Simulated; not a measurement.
## BaO: pressure series

Consider BaO in the rock salt structure (space group Fm-3m, No. 225).

```yaml
crystal:
  lattice:
    - [0.00000, 2.78682, 2.78682]
    - [2.78682, 0.00000, 2.78682]
    - [2.78682, 2.78682, 0.00000]
  atoms:
    - { symbol: Ba, position: [0.00000, 0.00000, 0.00000] }
    - { symbol: O, position: [0.50000, 0.50000, 0.50000] }
```

Cell and atoms are relaxed at each pressure.

Levels (PAW): PBE (420 eV, spin-orbit coupling left out); r2SCAN (500 eV, no SOC); HSE06 (420 eV, no SOC); PBE+SOC (420 eV, noncollinear with spin-orbit coupling).

Band gaps by level, all at the geometries relaxed with PBE:

```json
[
 {"case": "base", "PBE": "2.10 eV", "r2SCAN": "2.43 eV", "HSE06": "3.37 eV", "PBE+SOC": "2.06 eV"},
 {"case": "pressure 3 GPa", "PBE": "1.97 eV", "r2SCAN": "?", "HSE06": "3.24 eV", "PBE+SOC": "1.93 eV"},
 {"case": "pressure 15 GPa", "PBE": "1.49 eV", "r2SCAN": "1.81 eV", "HSE06": "2.75 eV", "PBE+SOC": "1.45 eV"},
 {"case": "pressure 30 GPa", "PBE": "0.96 eV", "r2SCAN": "1.28 eV", "HSE06": "2.19 eV", "PBE+SOC": "0.92 eV"},
 {"case": "pressure 50 GPa", "PBE": "0.35 eV", "r2SCAN": "0.67 eV", "HSE06": "1.55 eV", "PBE+SOC": "?"},
 {"case": "pressure 75 GPa", "PBE": "zero", "r2SCAN": "zero", "HSE06": "–", "PBE+SOC": "zero"},
 {"case": "pressure 100 GPa", "PBE": "zero", "r2SCAN": "zero", "HSE06": "–", "PBE+SOC": "zero"}
]
```

Complete the table.


- pressure 3 GPa, r2SCAN: 2.30 eV
- pressure 50 GPa, PBE+SOC: 0.30 eV

Single points use the geometry relaxed with PBE. HSE06 was sampled on its mesh, a few special points and the semilocal edge points, so its gap is an upper bound. A case with no gap was solved on a k-mesh chosen for an insulator, which is coarse for it. Differences between runs with and without spin-orbit coupling are approximate. Load acts through the strain it causes; cell and atoms are relaxed under it. Whether these cells are dynamically stable was not tested. No other phases were tried under pressure. The runs without spin-orbit coupling are not spin-polarised. Gaps under 0.05 eV, about the width of the smearing, are given as zero. A zero or small gap of BaO under pressure 75 GPa and BaO under pressure 100 GPa can be the functional's error rather than a property of the material.
